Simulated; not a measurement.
For ZnS (P3m1, No. 156, 28 atoms in the cell; start mp-556815; a measured phase of this formula has another space group), PBE (PAW) gives:

```
Property                    Value
-------------------  ------------
lattice parameter a       3.847 Å
c axis length            44.058 Å
cohesive energy      2.90 eV/atom
```

Task: What does r²SCAN+rVV10 (PAW) give for the same quantities?

Result: 
- lattice constant a: 3.794 Å (decreases by 1.4 %)
- lattice parameter c: 43.466 Å (falls by 1.3 %)
- cohesive energy: 3.35 eV/atom (rises by 0.45 eV/atom)

Changes are worked out from the printed values.

Unless a cell is named, each level is at its own relaxed cell.

Caveats: the relaxation could not lower the start's symmetry, so the cell can be a saddle point above a distorted one (PBE, r²SCAN+rVV10). The program's density-functional and Hartree–Fock values are scalar-relativistic unless marked +SOC, with PAW data made under PBE.

A start named mp-… is a Materials Project structure, which need not be a measured phase.
